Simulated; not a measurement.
**ZnO: response to strain**

The parent structure is ZnO in the wurtzite structure (space group P6_3mc, No. 186).

```
ZnO
1.0
    3.27960     0.00000     0.00000
   -1.63980     2.84021     0.00000
    0.00000     0.00000     5.29330
Zn O
2 2
Direct
  0.66667   0.33333   0.00215
  0.33333   0.66667   0.50215
  0.66667   0.33333   0.62305
  0.33333   0.66667   0.12305
```

Cartesian axes are those of the cell as printed.

Strains are applied to the cell and any free atomic positions relax; under stress the whole cell relaxes.

All numbers come from PBE/PAW, no spin-orbit coupling.

Notes on the quantities. energy relative to the base: free energy F.

| change | electron mass | energy relative to the base | band gap | shortest interatomic distance | space group |
|---|---|---|---|---|---|
| base | 0.14 mₑ (at Γ) | 0 meV/atom | 0.74 eV | 1.999 Å | P6_3mc (No. 186) |
| isotropic strain +5.34 % | 0.096 mₑ (at Γ) | +107 meV/atom | 0.50 eV | 2.105 Å | P6_3mc (No. 186) |
| uniaxial strain ε_xx = −3.46 % | 0.14 mₑ along x, 0.15 mₑ along y, 0.14 mₑ along z (at Γ) | (withheld) | 0.73 eV | 1.975 Å | Cmc2_1 (No. 36) |
| uniaxial strain ε_yy = +0.73 % | 0.13 mₑ (at Γ) | +0.4 meV/atom | 0.73 eV | 2.004 Å | Cmc2_1 (No. 36) |
| uniaxial stress, 1 GPa tension along x | 0.14 mₑ (at Γ) | (withheld) | 0.73 eV | 2.000 Å | Cmc2_1 (No. 36) |

Question: Some entries are withheld; estimate them.

Answer: 
- uniaxial strain ε_xx = −3.46 %, energy relative to the base: +8.9 meV/atom
- uniaxial stress, 1 GPa tension along x, energy relative to the base: +0.3 meV/atom

Effective masses come from finite differences of ±0.01 Å⁻¹. Beyond what the load breaks, stability against distortions was not tested.
